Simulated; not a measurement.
The reference is PbSe in the rock salt structure (space group Fm-3m, No. 225; a = 6.178 Å). Axes: x, y, z lie along the cube axes.

Computed with plane-wave PAW DFT at the r2SCAN level (unnamed code 500 eV), spin-orbit coupling left out, earlier PAW set.

Strains are applied to the cell and any free atomic positions relax; under biaxial strain the out-of-plane vector relaxes too; under stress the whole cell relaxes.

One change was made to it. Results:

The energy goes up by 0.8 meV/atom; the valley order (the lowest conduction-band minima on the path, energy above the VBM, named in the base's zone) becomes L along [111] 0.69 eV; a point along [011], about 0.6 Å⁻¹ from Γ 1.49 eV (base: L along ⟨111⟩ 0.67 eV; a point along ⟨110⟩, about 0.6 Å⁻¹ from Γ 1.47 eV).

**Question.** Which change produced these results?
A. isotropic strain −1.37 %
B. biaxial strain +3.29 %, plane normal [111], relaxed out of plane
C. uniaxial strain ε_xx = +1.42 %
D. uniaxial strain ε_zz = −4.93 %
E. uniaxial stress, 1 GPa tension along x

**Answer.** E, uniaxial stress, 1 GPa tension along x. For comparison, the valley order in the other runs: biaxial strain +3.29 %, plane normal [111], relaxed out of plane gives L along [111] 0.36 eV; L along [1-11] 0.72 eV; a point along [01-1], about 0.6 Å⁻¹ from Γ 1.62 eV; uniaxial strain ε_zz = −4.93 % gives L along [1-11] 0.41 eV; a point along [1-10], about 0.6 Å⁻¹ from Γ 1.29 eV; uniaxial strain ε_xx = +1.42 % gives L along [111] 0.71 eV; a point along [011], about 0.6 Å⁻¹ from Γ 1.51 eV; isotropic strain −1.37 % gives L along ⟨111⟩ 0.53 eV; a point along ⟨110⟩, about 0.6 Å⁻¹ from Γ 1.37 eV.

Spin-orbit coupling, missing from the scalar runs, can matter with Pb. The levels and masses belong to the bands next to the band gap. Stability under load was not tested beyond the relaxation.
